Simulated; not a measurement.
Li2O, thickness series

The reference is Li2O in the anti-fluorite structure (space group Fm-3m, No. 225; a = 4.626 Å). Axes: x, y, z lie along the cube axes.

Free-standing slabs (3 atom(s) a layer) normal to [111] with 15 Å of vacuum; in-plane cell held at bulk.

Calculations: PBE, PAW, 420 eV (no spin-orbit coupling).

Notes on the quantities. excess energy per area of both faces: slab less bulk energy over the cell's area: twice a surface energy; uncertain by up to 0.03 J/m².

| variant | shortest interatomic distance | excess energy per area of both faces | thickness between the outermost nuclei | band gap | change of the spacing d12 from its bulk value of 0.668 Å |
|---|---|---|---|---|---|
| base | 2.003 Å | – | – | 4.98 eV | – |
| 1 layer | 1.990 Å | – | 1.25 Å | 2.62 eV | -6.1 % |
| 2 layers | 1.987 Å | 1.07 J/m² | 3.92 Å | 2.89 eV | -7.5 % |
| 3 layers | 1.987 Å | 1.08 J/m² | 6.59 Å | 2.97 eV | -7.4 % |
| 4 layers | 1.987 Å | 1.07 J/m² | 9.27 Å | 2.99 eV | -7.4 % |
| 5 layers | 1.987 Å | 1.07 J/m² | 11.94 Å | 3.00 eV | -7.4 % |
| 6 layers | 1.987 Å | 1.07 J/m² | 14.61 Å | 3.00 eV | -7.4 % |

The excess energy carries the mismatch between the slab's and the bulk's meshes. No phonon test of stability was made.
